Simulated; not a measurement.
# Short convergence ladders for a (111) slab of Pd (cut from a parent of space group no. 225; 5 atoms in the cell)

```
Pd
1.0
    2.75890     0.00000     0.00000
    1.37945     2.38928     0.00000
    0.00000     0.00000    23.01048
Pd
5
Direct
  0.33333   0.33333   0.30421
  0.66667   0.66667   0.40211
  0.00000   0.00000   0.50000
  0.33333   0.33333   0.59790
  0.66667   0.66667   0.69579
```

Base method: PBE (plane waves, PAW).

Base settings: basis.ecutwfc = 420 eV; kpoints.mp_grid.grid = 12 12 1; hamiltonian.xc = pbe; hamiltonian.pseudopotentials = {kind: paw} (the program's default PAW files); scf.occupations.method = fermi_dirac; scf.occupations.width = 0.1 eV.

The count of work is k-points × plane waves × bands × iterations; it is no time. 

**The k-point mesh**

Only quantities that move along the ladder and can be compared are tabulated.

| kpoints.mp_grid.grid | free energy less the last step's (meV/atom) | largest difference of a force vector from the last step's (eV/Å) | count of work / last |
|---|---|---|---|
| 3 3 1 | 392.83 | 0.834 | 0.028 |
| 4 4 1 | -98.13 | 0.198 | 0.033 |
| 5 5 1 | 61.17 | 0.040 | 0.042 |
| 6 6 1 | -5.14 | 0.075 | 0.064 |
| 7 7 1 | -12.99 | 0.034 | 0.053 |
| 9 9 1 | -2.43 | 0.017 | 0.10 |
| 10 10 1 | -4.18 | 0.010 | 0.093 |
| 12 12 1 | -1.81 | 0.012 | 0.16 |
| 14 14 1 | 2.27 | 0.003 | 0.20 |
| 16 16 1 | -0.11 | 0.007 | 0.25 |
| 19 19 1 | 0.16 | 0.005 | 0.33 |
| 22 22 1 | 0.20 | 0.003 | 0.43 |
| 26 26 1 | 0.07 | 0.002 | 0.58 |
| 30 30 1 | -0.01 | 0.001 | 0.76 |
| 35 35 1 | 0.00 | 0.000 | 1.0 |

Coarsest kpoints.mp_grid.grid that holds the forces within 0.02 eV/Å of the last step, with all finer ones: 9 9 1, at 0.10 of the last step's count of work; the step before is off by 0.034 eV/Å.

Coarsest kpoints.mp_grid.grid that holds the free energy within 0.5 meV/atom of the last step, with all finer ones: 16 16 1, at 0.25 of the last step's count of work; the step before is off by 2.3 meV/atom.

**The depth of the slab**

On a (111) slab of Pd (cut from a parent of space group no. 225; 1 atoms in the cell), and deeper slabs.

Surface energy = (E_slab − N e_bulk)/2A, with e_bulk from the bulk crystal on its finest mesh (624 k-points); errors per atom of slab and bulk, whose meshes differ, grow with N. The bulk cell stands at 6.1 GPa at this level, so the slab is strained in the plane.

The mesh stays at the base's, so the ladder's end is converged at best in this setting alone.

Only quantities that move along the ladder and can be compared are tabulated.

```tsv
atoms	unrelaxed surface energy (J/m²)	count of work / last
1	1.381	0.020
2	1.304	0.045
3	1.321	0.099
4	1.305	0.13
5	1.294	0.22
6	1.307	0.30
7	1.291	0.38
8	1.292	0.52
10	1.281	0.73
12	1.278	1.0
```

The slow fall towards 12 atoms can't be read as an effect of depth: on the 5-atom slab the 12 12 1 mesh puts the free energy 1.81 meV/atom below the finest mesh's, and an error of that size, multiplied by N, is enough to cause such a drift. A denser mesh is needed before a converged depth can be named.

On the base run: the starting cell has typed, rounded lattice constants, without a prior relaxation at this level. The slab is cut from that crystal, and its faces are unrelaxed. Its lattice was rescaled by up to half a per cent. Spin polarisation is off.

Keys are those of the program.
